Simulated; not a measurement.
Worked example: self-consistent single point of TiMo3 (Imm2, 4 atoms in the cell) in the unnamed code.

Level of theory: PBEsol, default PAW files made with PBE (plane waves; the unnamed code).

```xyz
4
Lattice="-1.5779 2.2039 4.4616 1.5779 -2.2039 4.4616 1.5779 2.2039 -4.4616" Properties=species:S:1:pos:R:3 pbc="T T T"
Ti     0.0000     2.2039     0.0500
Mo     0.0000     0.0000     6.7513
Mo     0.0000     0.0000     2.1720
Mo     1.5779     0.0000     0.0000
```

Reference input (self-consistent single point, DFT, PBEsol, plane waves, default PAW files made with PBE): basis.ecutwfc = 420 eV; kpoints.mp_grid.grid = 9 9 9; hamiltonian.xc = pbesol; hamiltonian.pseudopotentials = {kind: paw} (the program's default PAW files); scf.occupations.method = gaussian; scf.occupations.width = 0.1 eV. This run's input differs from it in these lines:

Unnamed-code input:
```diff
@@ -14,3 +14,3 @@
 kpoints:
-  mp_grid: { grid: [9, 9, 9] }
+  mp_grid: { grid: [13, 13, 13] }
 hamiltonian:
```

The program printed (abridged):

```
SCF iter   1: F=—  HF=-17166.880557 eV  |F-HF|=—  |Δ(HF+E_count)|=         —  Δρ=6.43e-3  dr2=1.71e-2  ethr=1.77e-3  ⟨swp⟩=4.5  Hψ=38555  notcnv=0
all-band conjugate gradients solve this SCF's bands
preconditioner: auto → Kerker (q_TF=auto, 2.666 Å⁻¹)
SCF iter   2: F=—  HF=-17166.877972 eV  |F-HF|=—  |Δ(HF+E_count)|=   2.59e-3  Δρ=3.32e-3  dr2=4.22e-3  ethr=3.17e-5  ⟨swp⟩=2.3  Hψ=19377  notcnv=0
SCF iter   3: F=—  HF=-17166.876895 eV  |F-HF|=—  |Δ(HF+E_count)|=   1.08e-3  Δρ=5.00e-4  dr2=1.48e-4  ethr=7.81e-6  ⟨swp⟩=2.0  Hψ=14543  notcnv=0
SCF iter   4: F=—  HF=-17166.876863 eV  |F-HF|=—  |Δ(HF+E_count)|=   3.16e-5  Δρ=7.72e-5  dr2=5.17e-6  ethr=2.74e-7  ⟨swp⟩=2.1  Hψ=14452  notcnv=0
SCF iter   5: F=—  HF=-17166.876864 eV  |F-HF|=—  |Δ(HF+E_count)|=   5.81e-7  Δρ=1.37e-5  dr2=8.60e-8  ethr=9.58e-9  ⟨swp⟩=2.0  Hψ=14462  notcnv=0
SCF iter   6: F=-17166.876864 eV  HF=-17166.876864 eV  |F-HF|=2.54e-9  |Δ(HF+E_count)|=   4.08e-9  Δρ=2.82e-6  dr2=4.94e-9  ethr=1.59e-10  ⟨swp⟩=4.9  Hψ=41986  notcnv=0
SCF 1 converged in 6 iterations: F = -17166.876864 eV  dr2 = 4.94e-9
Free energy (F): -17166.876864 eV
Internal energy: -17166.863315 eV  (E = F + TS)
E sigma→0 (E₀):  -17166.870089 eV
Entropy (-TS):   -0.013549 eV (-3.387 meV/atom)
Fermi energy:    19.217236 eV
--- Forces (eV/Å), atoms counted from 1 ---
  atom   1  Ti     0.00000000     0.00000000    -0.48178584
  atom   2  Mo     0.00000000     0.00000000     0.17688212
  atom   3  Mo     0.00000000     0.00000000     0.24699436
  atom   4  Mo     0.00000000     0.00000000     0.05790410
--- Stress (GPa, compression-positive) ---
       -3.965002       0.000000       0.000000
        0.000000      -3.129513       0.000000
        0.000000       0.000000      -3.467515
  P = ⅓ Tr σ = -3.5207 GPa (-35.207 kbar)
  The stress holds the Pulay correction. Without it, at fixed plane waves, as pw.x and ABINIT print it: P = -3.5448 GPa
```

The run converged in 6 iterations. Against the reference run the free energy falls by 2.2 meV/atom, the pressure goes from -3.42 to -3.52 GPa, the xx stress (positive for compression) goes from -3.58 to -3.97 GPa and the largest force goes from 0.465 to 0.482 eV/Å.

The starting cell comes from a database of computed structures (which also holds hypothetical and non-ambient phases and stackings), without a prior relaxation at this level. Its lattice was rescaled by up to half a per cent. One atom was moved a little off its site on purpose. Spin polarisation is off. With a pressure of about -4 GPa the cell is away from its equilibrium volume at this level. The unnamed code's pressure includes its estimate of the finite-basis (Pulay) stress.

Cost on one core of a shared machine: roughly 50 s.
